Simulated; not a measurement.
**What pressure 30 GPa does to GaS**

The parent structure is GaS in the beta-GaS type structure (space group P6_3/mmc, No. 194; a = 3.579 Å, c = 15.565 Å; layered, stacked along the Cartesian z axis).

Perturbation: cell and atoms relaxed at a pressure of 30 GPa.

Computed with r2SCAN+rVV10 (PAW; 500 eV plane waves; without spin-orbit coupling). k-mesh 11×11×3 (Γ-centred); smearing 0.05 eV (Fermi–Dirac).

The density grows by 1.453 g/cm³ (3.91 g/cm³ → 5.37 g/cm³) and the lattice parameter a falls by 0.313 Å (3.579 Å → 3.266 Å). The c/a ratio falls by 0.1752, from 4.349 to 4.173 and the shortest interatomic distance drops by 0.130 Å (2.328 Å → 2.198 Å). The enthalpy H = E + PV relative to the base's energy amounts to +3.34 eV/atom and the band gap falls by 1.78 eV (1.86 eV → 0.08 eV) (uncertain: the Fermi level lies in a band; the changed cell).

Load acts through the strain it causes; cell and atoms are relaxed under it. Stability against distortions was not tested. Competing high-pressure phases were not computed. A zero or small gap of GaS under pressure 30 GPa can be the functional's error rather than a property of the material.
